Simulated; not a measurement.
The reference is GaSe in the beta-GaS type structure (space group P6_3/mmc, No. 194; layered, stacked along the Cartesian z axis).

```
GaSe
1.0
    3.76901     0.00000     0.00000
   -1.88451     3.26406     0.00000
    0.00000     0.00000    15.95971
Ga Se
4 4
Direct
  0.33333   0.66667   0.17345
  0.66667   0.33333   0.67345
  0.66667   0.33333   0.82655
  0.33333   0.66667   0.32655
  0.33333   0.66667   0.59959
  0.66667   0.33333   0.09959
  0.66667   0.33333   0.40041
  0.33333   0.66667   0.90041
```

All numbers come from PBE-D3(BJ)/PAW, spin-orbit coupling left out.

For the base:

```
Item                 Value
-------------  -----------
Density         5.03 g/cm³
Band gap           0.87 eV
Gap character  direct at Γ
```

Perturbation: the layers are restacked (one layer a cell, next layer shifted by a/√3 one way, start R3m; a/√3 is a third of the long diagonal of a hexagonal layer's cell, and shifts in brackets are in units of the in-plane vectors) and relaxed.

Starting cell:

```xyz
4
Lattice="-1.8845 -3.2641 0.0000 -3.7690 0.0000 0.0000 -1.8845 -1.0880 -7.9799" Properties=species:S:1:pos:R:3 pbc="T T T"
Se    -1.8845    -1.0880     0.0000
Ga    -5.6535    -3.2641    -6.8012
Ga    -5.6535    -3.2641    -4.3576
Se    -3.7690    -2.1760    -3.1789
```

How does this affect the density, band gap and gap character?

The density goes up by 0.02 g/cm³ (5.03 g/cm³ → 5.05 g/cm³); the band gap drops by 0.06 eV (0.87 eV → 0.81 eV); the gap character (in this cell's own zone, which can be folded) changes from direct at Γ to direct at T.

Stability against distortions was not tested. k-point labels follow each cell's own Brillouin zone.
